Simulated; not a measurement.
The parent structure is CoSi₂ (space group Fm-3m, No. 225; not spin-polarised; relaxed with 0.1 eV smearing).

```
CELL_PARAMETERS angstrom
      0.00000     2.68029     2.68029
      2.68029     0.00000     2.68029
      2.68029     2.68029     0.00000
ATOMIC_POSITIONS crystal
  Co 0.00000 0.00000 0.00000
  Si 0.25000 0.25000 0.25000
  Si 0.75000 0.75000 0.75000
```

Cartesian axes are those of the cell as printed.

Computed with PBE, no spin-orbit coupling.

Before the change:

| Item | Result |
|---|---|
| Pressure | 0.0 GPa |

Now apply this change: tensile biaxial strain of 1.45 % in the plane normal to [111], as in epitaxy on a mismatched substrate; the out-of-plane cell vector and the atoms relax.

Predict the new out-of-plane strain, energy relative to the base and pressure.

The out-of-plane strain comes out as -1.08 %; the energy grows by 5.4 meV/atom; the pressure (mean of the normal stresses, compression positive) goes from zero to -3.0 GPa.

Whether these cells are dynamically stable was not tested. Starting moments died away, wholly or in part, for the base; another magnetic solution may exist. The final runs are not spin-polarised. An odd electron count without spin: CoSi2.
